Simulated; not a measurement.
Input:

```
CELL_PARAMETERS angstrom
      4.44495     0.00000     0.00000
      0.00000     4.44495     0.00000
      2.22247    -2.22247     2.94786
ATOMIC_POSITIONS crystal
  Hg 0.00000 0.00000 0.00000
  Se 0.75000 0.75000 0.50000
```

No spin polarisation.

Level of theory: PBEsol, PAW, cutoff 420 eV, no spin-orbit coupling. Settings: 9×9×9 k-points, 0.05 eV Fermi–Dirac smearing.

Predict the band gap, pressure and space group.

The band gap is zero and the pressure (mean of the normal stresses, compression positive) is -0.6 GPa. The space group is I-4m2 (No. 119).

With Hg present, leaving out spin-orbit coupling can change the band edges. The cells carry an imposed strain or load. Whether these cells are dynamically stable was not tested. All final runs are without spin polarisation. The cell was made from HgSe in the zinc blende structure (space group F-43m, No. 216) by this change: biaxial strain +2.50 %, plane normal [001], relaxed out of plane. Gaps under 0.05 eV, about the width of the smearing, are given as zero. Unstrained zinc blende HgSe is a zero-gap semimetal with inverted bands in reality too, so a zero or very small gap is not in itself a sign of the functional's error.
